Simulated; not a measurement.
zinc blende ZnTe, (111) cell, on its own PBE lattice.

```yaml
crystal:
  lattice:
    - [4.36992, 0.00000, 0.00000]
    - [-2.18496, 3.78446, 0.00000]
    - [0.00000, 0.00000, 10.70407]
  atoms:
    - { symbol: Zn, position: [0.00000, 0.00000, 0.00000] }
    - { symbol: Te, position: [0.00000, 0.00000, 0.25000] }
    - { symbol: Zn, position: [0.33333, 0.66667, 0.33333] }
    - { symbol: Te, position: [0.33333, 0.66667, 0.58333] }
    - { symbol: Zn, position: [0.66667, 0.33333, 0.66667] }
    - { symbol: Te, position: [0.66667, 0.33333, 0.91667] }
```

Methods: PBE (plane waves to 420 eV, PAW); PBE with spin-orbit coupling (plane waves to 420 eV, PAW). Geometries and values that name no level are of the first. Values not marked SOC have no spin–orbit coupling. Its k-point mesh 9×9×3, Fermi–Dirac width 0.01 eV.

All levels ran on one geometry.

| level | mesh | gap (eV) | valence edge over the mean potential (eV) | conduction edge (eV) |
|---|---|---|---|---|
| PBE | 9×9×3 | 1.07 | 0.62 | 1.69 |
| PBE+SOC | 9×9×3 | 0.80 | 0.90 | 1.70 |
